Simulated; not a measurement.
A set of cells, compared by their Bader charge of Al.

Cell A: AlMo2C (P6₃/mmc), 8 atoms in the cell, the relaxed perfect crystal repeated, atoms not moved again; this is a structure built by hand that this text hasn't matched to a measured one; spin state with PBE: run without spin, k-point mesh 17×17×4 on the run's own vectors.

Cell B: a slab of AlMo2C (P6₃/mmc) cut along (0001), 16 atoms, hexagonal cell of 3.02 Å (7.9 Å²), symmetry P3m1 within 0.02 Å, 24.8 Å thick under 16 Å of vacuum, in-plane vectors held at the crystal's; planes from bottom to top: (Al | Mo | C | Mo) × 4, its two faces unlike (dipole correction applied); all atoms within 0.5 Å of the crystal's sites, in a cell too small to show a reconstruction; the host is a structure built by hand that this text hasn't matched to a measured one; spin state with PBE: run without spin, k-point mesh 17×17×1.
```
CELL_PARAMETERS angstrom
      3.02479     0.00000     0.00000
     -1.51240     2.61955     0.00000
      0.00000     0.00000    40.83154
ATOMIC_POSITIONS crystal
  Al 0.66667 0.33333 0.19623
  Al 0.33333 0.66667 0.36132
  Mo 0.66667 0.33333 0.41461
  Mo 0.33333 0.66667 0.80249
  Mo 0.33333 0.66667 0.24929
  Mo 0.66667 0.33333 0.30810
  C  0.00000 0.00000 0.77483
  C  0.00000 0.00000 0.27876
  Al 0.66667 0.33333 0.52665
  Al 0.33333 0.66667 0.69185
  Mo 0.66667 0.33333 0.74501
  Mo 0.33333 0.66667 0.47335
  Mo 0.33333 0.66667 0.57990
  Mo 0.66667 0.33333 0.63865
  C  0.00000 0.00000 0.44398
  C  0.00000 0.00000 0.60928
```

All numbers come from an electronic-structure code, plane waves with PAW, its PAW set soft_1, cutoff 420 eV, 500 eV for r2SCAN. The structures are at rest with PBE, within the held lattices; other levels are single points on them. Neutral cells; Fermi-Dirac smearing of at most 0.10 eV in the solids, energies taken to zero width. The lattices are those relaxed with PBE, so at other levels the solids can be strained, which adds to the spread. No structure search was made; lower ones may exist. No correction for cell size. A dispersion term ran beside these levels; it doesn't touch the electrons. Electrons of density maxima off the nuclei are shared among the atoms. Mean over the atoms, with the range where they differ; positive means electrons lost.

What does r2SCAN give for the Bader charge of Al of each cell (e)?


```csv
system,r2SCAN
A,0.64
B,0.57 (0.35 to 0.64)
```

With r2SCAN the value of A exceeds that of B by 0.07 e.

Does the picture change with the functional?


| system | PBE |
|---|---|
| A | 0.57 |
| B | 0.51 (0.30 to 0.58) |

With PBE the value of A exceeds that of B by 0.06 e.
